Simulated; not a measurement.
## TaAs, element substitutions

Consider TaAs (space group I4_1md, No. 109; a = 3.463 Å, c = 11.733 Å).

Each row replaces one element on all its sites; cell and atoms are relaxed.

Level of theory: DFT with PBE, PAW potentials and a 420 eV plane-wave cutoff, spin-orbit coupling left out.

Notes on the quantities. band gap: zero means that filled and empty bands overlap or touch. TaAs is a semimetal, whose valence and conduction bands cross near the Fermi level.

```json
[
 {"variant": "base", "shortest interatomic distance": "2.622 Å", "band gap": "zero", "space group": "I4_1md (No. 109)"},
 {"variant": "As → N", "shortest interatomic distance": "2.225 Å", "band gap": "0.62 eV", "space group": "I4_1md (No. 109)"},
 {"variant": "Ta → Lu", "shortest interatomic distance": "2.895 Å", "band gap": "zero", "space group": "I4_1md (No. 109)"},
 {"variant": "As → Hg", "shortest interatomic distance": "2.932 Å", "band gap": "zero", "space group": "I4_1/amd (No. 141)"}
]
```

Swap products start from the parent's structure and symmetry; they can be hypothetical, and stability was not tested. All four compounds were run without spin polarisation. TaHg changed shape or symmetry markedly on relaxing and may have left the parent's structure type. Whether a small gap is open or closed can change with the level of theory.
